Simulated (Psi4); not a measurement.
Psi4 1.11, TPSS/def2-svp: Si(OMe)4 (CO[Si](OC)(OC)OC), 21 atoms. The geometry is a generated start, not checked to be a minimum at this level.

| Quantity | Result |
|---|---|
| task | gradient |
| method | tpss |
| basis | def2-svp |
| memory | 7 GB |
| scf_type | df (default) |
| guess | auto, which took SAD (default) |
| diis_max_vecs | 10 (default) |
| scf_initial_accelerator | adiis (default) |
| e_convergence | 1e-08 (default) |
| d_convergence | 1e-08 (default) |
| basis functions (reference run) | 190 |
| grid points (reference run) | 3763338 |

```xyz
21

C      0.2142    -2.1601    -1.6460
O     -0.1394    -0.8222    -1.4004
Si    -0.0022    -0.0084    -0.0002
O     -0.5616     1.4908    -0.2818
C     -1.8198     1.8512    -0.7906
O     -0.8222    -0.8629     1.1138
C     -0.9599    -0.5565     2.4783
O      1.5110     0.1675     0.5648
C      2.5685     0.8684    -0.0418
H     -0.4660    -2.8330    -1.1228
H      1.2333    -2.3620    -1.3128
H      0.1404    -2.3244    -2.7219
H     -1.9028     2.9364    -0.7179
H     -2.6219     1.3830    -0.2164
H     -1.9096     1.5434    -1.8326
H     -0.0025    -0.6622     2.9896
H     -1.3186     0.4658     2.6141
H     -1.6825    -1.2568     2.8998
H      2.7094     0.5445    -1.0750
H      2.3634     1.9394    -0.0349
H      3.4686     0.6581     0.5348
```

The reference run has dft_radial_points = 200, dft_spherical_points = 974, dft_pruning_scheme = none (default); it is not itself proven converged. One run each, on a shared machine, so no times are given.

Settings tried, all else as in the reference:
- dft_radial_points = 25, dft_spherical_points = 50
- dft_radial_points = 75 (default), dft_spherical_points = 302 (default)
- dft_radial_points = 99, dft_spherical_points = 590
- dft_radial_points = 75 (default), dft_spherical_points = 302 (default), dft_pruning_scheme = treutler
- dft_radial_points = 35, dft_spherical_points = 110
- dft_radial_points = 99, dft_spherical_points = 590, dft_pruning_scheme = treutler
- dft_radial_points = 150, dft_spherical_points = 770
- dft_radial_points = 99, dft_spherical_points = 590, dft_pruning_scheme = robust
- dft_radial_points = 75 (default), dft_spherical_points = 434
- dft_radial_points = 75 (default), dft_spherical_points = 302 (default), dft_pruning_scheme = robust
- dft_radial_points = 50, dft_spherical_points = 194

Question: Which settings reproduce the reference to 1.0 meV/atom in energy, 10 meV/Å in forces (largest component)?

Answer: Within it: dft_radial_points = 150, dft_spherical_points = 770; dft_radial_points = 99, dft_spherical_points = 590; dft_radial_points = 99, dft_spherical_points = 590, dft_pruning_scheme = robust; dft_radial_points = 75 (default), dft_spherical_points = 434. At the edge (between 0.75 and 1.33 times the tolerance): dft_radial_points = 50, dft_spherical_points = 194. Outside: dft_radial_points = 75 (default), dft_spherical_points = 302 (default); dft_radial_points = 75 (default), dft_spherical_points = 302 (default), dft_pruning_scheme = robust; dft_radial_points = 75 (default), dft_spherical_points = 302 (default), dft_pruning_scheme = treutler; dft_radial_points = 99, dft_spherical_points = 590, dft_pruning_scheme = treutler; dft_radial_points = 35, dft_spherical_points = 110; dft_radial_points = 25, dft_spherical_points = 50.

| setting | grid points | energy against the reference | difference in forces (largest component) |
|---|---|---|---|
| the reference | 3763338 | — | — |
| dft_radial_points = 150, dft_spherical_points = 770 | 2246093 | under 0.001 meV/atom | 0.46 meV/Å |
| dft_radial_points = 99, dft_spherical_points = 590 | 1140951 | −0.0049 meV/atom | 0.89 meV/Å |
| dft_radial_points = 99, dft_spherical_points = 590, dft_pruning_scheme = robust | 793767 | −0.0049 meV/atom | 0.89 meV/Å |
| dft_radial_points = 75 (default), dft_spherical_points = 434 | 639407 | under 0.001 meV/atom | 1.8 meV/Å |
| dft_radial_points = 50, dft_spherical_points = 194 | 193706 | +0.28 meV/atom | 12 meV/Å |
| dft_radial_points = 75 (default), dft_spherical_points = 302 (default) | 445185 | −0.056 meV/atom | 13 meV/Å |
| dft_radial_points = 75 (default), dft_spherical_points = 302 (default), dft_pruning_scheme = robust | 303795 | −0.059 meV/atom | 14 meV/Å |
| dft_radial_points = 75 (default), dft_spherical_points = 302 (default), dft_pruning_scheme = treutler | 242811 | +2.2 meV/atom | 52 meV/Å |
| dft_radial_points = 99, dft_spherical_points = 590, dft_pruning_scheme = treutler | 587631 | +2.6 meV/atom | 60 meV/Å |
| dft_radial_points = 35, dft_spherical_points = 110 | 77318 | −1.9 meV/atom | 80 meV/Å |
| dft_radial_points = 25, dft_spherical_points = 50 | 25214 | +41 meV/atom | 560 meV/Å |

Total energies are compared; such shifts often cancel in part in energy differences. The gradients leave out the derivatives of the grid weights. The tolerance is a choice made for this comparison.
